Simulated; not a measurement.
## Report: rocksalt YN (Fm-3m), uniaxial stress along [001]

Cell and atoms are relaxed with r2SCAN to each stress (compression positive); bands and masses by r2SCAN with spin-orbit coupling, rigid bands (plane waves, PAW). Strains are changes of length against the unloaded cell.

YN has the cubic space group Fm-3m (No. 225), the rock salt structure, Pearson symbol cF8. Conventional cell: a = 4.8957 Å, b = 4.8957 Å, c = 4.8957 Å, α = 90.00°, β = 90.00°, γ = 90.00°. Y on 4a is surrounded by 6 N at 2.448 Å (octahedral). N on 4b sees 6 Y at 2.448 Å (octahedral). (Neighbours: up to the widest gap in distance over summed covalent radii, below 1.35, at either atom; cation-cation and far metal-metal contacts left out.)
(The calculation used a cell of 2 atoms; values per cell refer to that cell.)

| stress (GPa) | strain [001] (%) | strain [100] (%) | gap (eV) | mₑ* [001] | mₑ* [100] | mₕ* [001] | mₕ* [100] |
|---|---|---|---|---|---|---|---|
| -2.00 | 0.69 | -0.14 | 0.552 | 0.191 | 0.25 | 0.89 | 0.48 |
| -1.00 | 0.34 | -0.07 | 0.559 | 0.20 | 0.24 | 0.74 | 0.53 |
| 0 | 0 | 0 | 0.564 | 0.23 | 0.23 | 0.59 | 0.59 |
| 1.00 | -0.32 | 0.07 | 0.547 | 0.26 | 0.21 | 0.45 | 0.67 |
| 2.00 | -0.64 | 0.13 | 0.528 | 0.31 | 0.199 | 0.34 | 0.77 |

[001] is the direction of the load; [010] strains as [100]. Masses are conductivity masses at 300 K in electron masses.

**Question.** From the two loads next to zero, find the Young modulus and the ratio of transverse to axial strain.

**Answer.** Between -1.00 and 1.00 GPa the strain along [001] changes by -0.66 % and that along [100] by 0.14 %. The modulus is 2.00/0.0066 = 300 GPa and the ratio of the strains 0.21 (r2SCAN, atoms relaxed). Along [001] C₁₁ = E(1 − ν)/((1 + ν)(1 − 2ν)) and C₁₂ = C₁₁ν/(1 − ν), which gives C₁₁ ≈ 340 GPa and C₁₂ ≈ 92 GPa.

**Question.** How fast does the gap move on either side of zero load?

**Answer.** Under tension, (0.552 − 0.564) eV over -2.00 GPa = 6 meV/GPa, or about -1.7 eV per unit strain; under compression, (0.528 − 0.564) eV over 2.00 GPa = -18 meV/GPa, or about 5.6 eV per unit strain. The two slopes part by 24 meV/GPa; gaps are resolved to about 0.01 eV, which allows 10 meV/GPa, so they differ, even in sign: the gap has a turning point near zero load.

**Question.** Take the carrier density and the relaxation time as fixed, so that ρ ∝ m*. What gauge factor (Δρ/ρ)/ε follows for current along [001] at the loads next to zero?

**Answer.** electrons at -1.00 GPa: (0.20/0.23 − 1)/0.0034 ≈ -38; holes at -1.00 GPa: (0.74/0.59 − 1)/0.0034 ≈ 75; electrons at 1.00 GPa: (0.26/0.23 − 1)/-0.0032 ≈ -41; holes at 1.00 GPa: (0.45/0.59 − 1)/-0.0032 ≈ 74. These are means over a finite load; the small-strain gauge factor differs, most where the load has already emptied the upper valleys or bands. Carriers and loads whose mass moves by under 12 % aren't resolved and aren't listed. The change of shape, which adds a term of order 1 to 2, and that of the scattering between valleys or bands are left out.

Masses are those of dilute carriers in rigid bands with one relaxation time, without polarons. Third decimals of gaps are kept for the arithmetic. Every relaxation keeps the rocksalt phase (space group I4/mmm under this load), so a transition, a distortion that breaks the symmetry or fracture can't show.
